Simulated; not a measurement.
## Sensitivity of a calculation on C (I4/mmm, 4 atoms in the cell) to its settings

```
C
1.0
   -2.20264     2.20264     1.26285
    2.20264    -2.20264     1.26285
    2.20264     2.20264    -1.26285
C
4
Direct
  0.18022   0.18022   0.36044
  0.81978   0.81978   0.63956
  0.18022   0.81978   0.00000
  0.81978   0.18022   0.00000
```

Base run A: PBE0, self-consistent single point.

Its settings: basis.ecutwfc = 420 eV; kpoints.mp_grid.grid = 6 6 6; hamiltonian.xc = pbe0; hamiltonian.pseudopotentials = {kind: paw}, with the files named one by one; scf.occupations.method = fixed.

The starting cell comes from a database of computed structures (which also holds hypothetical and non-ambient phases and stackings), without a prior relaxation at this level. Its lattice was rescaled by a random factor within 2.5 % of one. In the base run, with a pressure of about -17 GPa the cell is away from its equilibrium volume at this level. The program's pressure includes its estimate of the finite-basis (Pulay) stress. The gap is read only at the k-points of the mesh, which can miss the band edges, so it can lie above the true gap and is not converged in the mesh.

ΔF is the free energy per atom less that of run A. A dash stands where there is no value to compare (another energy zero or no entropy term, no result, no spin, no clean gap, or a mesh too coarse for one). Total energies depend on the potentials, the functional and any Hubbard or dispersion term, so they are compared only between runs that share all of them.

Run A gave: pressure (GPa) -16.54; largest force (eV/Å) 0.158; gap on the mesh (eV) 4.449; k-points 30.

Runs:
- B: hamiltonian.xc: pbe0 → hse06 [HSE06]
- C: kpoints.mp_grid.shift: default → 0.5 0.5 0.5
- D: scf.convergence.dr2_threshold: default (1e-07 eV) → 1e-12 eV
- E: scf.mixing.preconditioner: default (the program chose none) → kerker; scf.mixing.q_tf: default → 3
- F: scf.exx.singularity: default → wigner_seitz (the default already does this here, so F repeats A and doesn't test another treatment)
- G: scf.mixing.algorithm: default (the program chose MSR1) → msr1

What does run C change against A?

The free energy stays essentially unchanged (within 1 meV/atom), the pressure stays at -16.54 GPa, the largest force moves little (0.158 to 0.157 eV/Å) and the gap on the mesh goes from 4.449 to 5.285 eV.

What does run B change against A?

The pressure goes from -16.54 to -16.37 GPa, the largest force goes from 0.158 to 0.146 eV/Å and the gap on the mesh goes from 4.449 to 3.698 eV.

| run | ΔF (meV/atom) | pressure (GPa) | largest force (eV/Å) | gap on the mesh (eV) | k-points |
|---|---|---|---|---|---|
| A | 0.00 | -16.54 | 0.158 | 4.449 | 30 |
| B | – | -16.37 | 0.146 | 3.698 | 30 |
| C | -0.04 | -16.54 | 0.157 | 5.285 | 28 |
| D | 0.00 | -16.54 | 0.158 | 4.449 | 30 |
| E | 0.00 | -16.54 | 0.158 | 4.449 | 30 |
| F | 0.00 | -16.54 | 0.158 | 4.449 | 30 |
| G | 0.00 | -16.54 | 0.158 | 4.449 | 30 |

Left out of this page: 1 run of the series held back from this collection.

Keys are those of the program.
